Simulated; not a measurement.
The parent structure is Re in the hcp (Mg type) structure (space group P6_3/mmc, No. 194).

```xyz
2
Lattice="2.7508 0.0000 0.0000 -1.3754 2.3823 0.0000 0.0000 0.0000 4.4414" Properties=species:S:1:pos:R:3 pbc="T T T"
Re     0.0000     1.5882     3.3311
Re     1.3754     0.7941     1.1104
```

The other end (x = 1) is Ti in the hcp (Mg type) structure (space group P6_3/mmc, No. 194): 16.73 Å³/atom, gap zero.

Method: PBEsol, PAW, 420 eV (spin-orbit coupling left out).

For the base:

| Property | Value |
|---|---|
| Volume per atom | 14.55 Å³ |

Now apply this change: Ti replaces 75.0 % of the Re, ordered in a cell of 8 atoms (starting symmetry C2) and fully relaxed.

Starting cell:

```
CELL_PARAMETERS angstrom
      0.00000     4.93623     0.00000
     -1.42497    -2.46812     4.60146
      5.69987     0.00000     0.00000
ATOMIC_POSITIONS crystal
  Ti 0.70833 0.75000 0.18750
  Re 0.70833 0.75000 0.68750
  Ti 0.20833 0.75000 0.43750
  Re 0.20833 0.75000 0.93750
  Ti 0.29167 0.25000 0.31250
  Ti 0.29167 0.25000 0.81250
  Ti 0.79167 0.25000 0.56250
  Ti 0.79167 0.25000 0.06250
```

Q: Predict the new mixing energy.

A: The mixing energy is -0.06 eV/atom (to 0.01 eV only: unlike meshes or grids).

Q: What happens to the volume per atom?

A: The volume per atom grows by 1.153 Å³ (14.55 Å³ → 15.71 Å³).

The relaxation distorts the alloy strongly away from the hcp lattice: two axes of its conventional cell go from 4.94 and 5.70 Å to 5.21 and 5.31 Å. The mixing energy and volume are those of this distorted structure, not of an hcp alloy. These are small ordered cells, not random alloys; other orderings at the same x differ. Spin-orbit coupling, missing from the scalar runs, can matter with Re. Whether these cells are dynamically stable was not tested. The final runs are not spin-polarised.
